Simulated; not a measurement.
Cs: energy against strain

Cs (bcc, Im-3m, 108.387 Å³/atom at rest, cube axes along x, y and z) under a strain ε along a cube axis (axis z), the other axes held. PBEsol in a plane-wave DFT program (PAW, default set), 420 eV, 16×16×16 Γ-centred mesh, Fermi-Dirac smearing 0.10 eV; ions are relaxed within the symmetry of each cell.

Here s stands for strain and y for E less E0.

```
strain (%)  E less E0 (meV/atom)
----------  --------------------
-1.50                       0.20
-1.00                       0.09
-0.50                       0.03
0.00                        0.00
0.50                        0.01
1.00                        0.07
1.50                        0.15
3.00                           ?
```

Taking a parabola for y over the 7 complete rows: Least squares gives y = 0.001 - 0.0150·s + 0.0776·s². Residuals (row less fit): 0.002, -0.004, 0.002, -0.001, -0.003, 0.006, -0.003; standard error 0.004 (degrees of freedom: 4). Twice the quadratic coefficient over the volume, 2 × 0.0776 meV × 10⁴ × 0.1602 / 108.387 Å³, is the elastic constant C11 = 2.3 ± 0.1 GPa.

### Question
Estimate the missing y (s = 3.00); what did the run itself give?

### Answer
y = 0.001 - 0.0150 × 3.0 + 0.0776 × 3.0² = 0.654 meV/atom. The calculation gives 0.63 meV/atom, 0.024 meV/atom below the prediction (3.8 % of the range of y in the table). The row lies outside the fitted rows, so this is an extrapolation. The fitted rows scatter only by rounding.

One order more, fitted to all 13 runs of the series, follows each within 0.01, so the curve is smooth. The miss may hold both its next term and the rounding of the fitted rows, which grows when the parabola is carried out to 3 %. In a metal these values are sensitive to mesh and smearing; energies are taken to zero smearing, stresses follow the free energy. Rows are the converged runs of the series near zero and its far end; series whose fitted rows scatter by over a few per cent of the range, as at a crossing or softening among them, aren't shown in this form. Most that stay on the fit to the last digits aren't either.
